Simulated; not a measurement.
SiO2 (C2/c, No. 15) was calculated with r²SCAN-D4 (PAW).

Run with plane-wave cutoff 500 eV, 8×8×6 k mesh (along the axes of the cell as run), gaussian smearing 0.02 eV, scalar-relativistic PAW data made under PBE.

Computed at the level's own relaxed cell.

Q: Predict the equilibrium volume per atom and band gap.

A: 
- equilibrium volume per atom: 11.36 Å³/atom
- band gap: 6.57 eV (on the SCF k mesh)

Note: the relaxation could not lower the start's symmetry, so the cell can be a saddle point above a distorted one.

Static lattice: no zero-point or thermal effects.
